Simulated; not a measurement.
For Sn (model structure, started from the Si type, R-3, No. 148, 8 atoms in the primitive rhombohedral cell; a and c are those of the three times larger hexagonal cell), PBEsol (plane waves, PAW) gives:

```
Item                                  Result
------------------------------  ------------
equilibrium lattice constant a      11.286 Å
c axis length                        6.565 Å
bulk modulus B0                     35.1 GPa
cohesive energy                 3.50 eV/atom
```

What does r²SCAN (plane waves, PAW) give for the same quantities?


- lattice constant a: 11.384 Å (grows by 0.9 %)
- lattice parameter c: 6.728 Å (goes up by 2.5 %)
- bulk modulus: 39.2 GPa (rises by 12 %)
- cohesive energy: 3.16 eV/atom (falls by 0.34 eV/atom)

Changes are worked out from the printed values.

Unless a cell is named, each level is at its own relaxed cell (PBEsol 30.18, r²SCAN 31.47 Å³/atom).

Levels without +SOC leave out spin–orbit coupling, which shifts energies and cells of such heavy elements.

Caveats: the bulk modulus is −V dP/dV from two relaxed cells at ±2 % in volume (PBEsol, r²SCAN). The program's density-functional and Hartree–Fock values are scalar-relativistic unless marked +SOC, with PAW data made under PBE.

A model structure was made by putting elements into a prototype or built by hand; it is no filed structure, need not be a known phase, and can be a saddle point held by its symmetry.
